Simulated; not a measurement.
The parent structure is KNbO3 (space group P4mm, No. 99; a = 3.992 Å, c = 4.229 Å). Axes: x, y, z lie along a, b, c of the conventional cell.

Modification: uniaxial stress, 2 GPa compression along z, with the cell and atoms free to relax against it.

Calculations: PBE (PAW, without spin-orbit coupling), earlier PAW set.

Base, band edges from the VBM (valence, conduction): A 0.00, 4.94; M -0.02, 4.30; R -0.43, 4.10; X -1.49, 2.74; Z -0.84, 1.68; Γ -0.88, 1.60 eV.

**Question.** Give the band edges at the high-symmetry points of the new zone, measured from its valence-band maximum.

**Answer.** 
```csv
point,valence edge (eV),conduction edge (eV)
Γ,-0.85,1.57
X,-1.23,2.37
M,-0.03,4.22
Z,-0.83,1.67
R,-0.28,4.09
A,0.00,5.10
```

The gap is 1.57 eV, indirect, A → Γ.

Load acts through the strain it causes; cell and atoms are relaxed under it. Beyond what the load breaks, stability against distortions was not tested. This is not the structure that KNbO3 has at room temperature and ambient pressure.
